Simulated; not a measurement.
The reference is CaS in the rock salt structure (space group Fm-3m, No. 225; a = 5.712 Å). Axes: x, y, z lie along the cube axes.

The values are results of PBE, PAW, 420 eV (without spin-orbit coupling), not measurements.

Strains are applied to the cell and any free atomic positions relax.

One change was made to it. Results:

```tsv
quantity	base	after
valence-band top at Γ (three highest levels, from the VBM)	0.00, 0.00, 0.00 eV	0.00, -0.01, -0.01 eV
smallest direct gap	3.18 eV	3.13 eV
band gap	2.38 eV	2.33 eV
shortest interatomic distance	2.856 Å	2.813 Å
```

Q: Which change produced these results?
A) uniaxial strain ε_zz = −2.50 %
B) uniaxial strain ε_zz = +3.00 %
C) uniaxial strain ε_zz = −3.00 %
D) uniaxial strain ε_zz = +1.00 %
E) uniaxial strain ε_zz = −1.50 %

A: E, uniaxial strain ε_zz = −1.50 %. For comparison, the valence-band top at Γ in the other runs: uniaxial strain ε_zz = +3.00 % gives 0.00, 0.00, -0.01 eV; uniaxial strain ε_zz = −3.00 % gives 0.00, -0.03, -0.03 eV; uniaxial strain ε_zz = +1.00 % gives 0.00, 0.00, -0.01 eV; uniaxial strain ε_zz = −2.50 % gives 0.00, -0.02, -0.02 eV.

Whether these cells are dynamically stable was not tested.
